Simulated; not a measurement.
Neutral vacancies and substitutions in the top plane and in the middle of a four-layer slab of the 1x1 (110) surface of bcc Ta, one in a 3x3 cell. The middle site thus lies directly below a surface layer and only roughly stands for the bulk. Formation energies count from the elements' reference phases (gases for N, O, F, Cl, S8 for S). A negative difference means that the defect prefers the surface.

These are PBE (plane waves to 420 eV, PAW) values and carry that method's errors.

```json
[
 {"defect": "Ag on Ta", "at the surface (eV)": "0.00", "in the middle (eV)": "1.32", "surface − middle (eV)": "-1.32"},
 {"defect": "Al on Ta", "at the surface (eV)": "-0.77", "in the middle (eV)": "-0.05", "surface − middle (eV)": "-0.72"},
 {"defect": "Co on Ta", "at the surface (eV)": "-0.39", "in the middle (eV)": "0.30", "surface − middle (eV)": "-0.69"},
 {"defect": "Cu on Ta", "at the surface (eV)": "-0.01", "in the middle (eV)": "0.98", "surface − middle (eV)": "-0.99"},
 {"defect": "Mn on Ta", "at the surface (eV)": "-0.03", "in the middle (eV)": "0.15", "surface − middle (eV)": "-0.18"},
 {"defect": "Mo on Ta", "at the surface (eV)": "…", "in the middle (eV)": "-0.25", "surface − middle (eV)": "…"},
 {"defect": "Ni on Ta", "at the surface (eV)": "…", "in the middle (eV)": "0.39", "surface − middle (eV)": "…"},
 {"defect": "Ru on Ta", "at the surface (eV)": "-1.07", "in the middle (eV)": "-0.81", "surface − middle (eV)": "-0.26"},
 {"defect": "Sn on Ta", "at the surface (eV)": "-1.33", "in the middle (eV)": "0.44", "surface − middle (eV)": "-1.77"},
 {"defect": "Ti on Ta", "at the surface (eV)": "-0.15", "in the middle (eV)": "0.15", "surface − middle (eV)": "-0.30"},
 {"defect": "W on Ta", "at the surface (eV)": "0.14", "in the middle (eV)": "-0.14", "surface − middle (eV)": "0.28"},
 {"defect": "Ta vacancy", "at the surface (eV)": "…", "in the middle (eV)": "3.34", "surface − middle (eV)": "…"}
]
```

**Question.** Complete the blanks.

**Answer.** 
- Mo on Ta, at the surface (eV): -0.21
- Mo on Ta, surface − middle (eV): 0.04
- Ni on Ta, at the surface (eV): -0.51
- Ni on Ta, surface − middle (eV): -0.89
- Ta vacancy, at the surface (eV): 1.38
- Ta vacancy, surface − middle (eV): -1.96
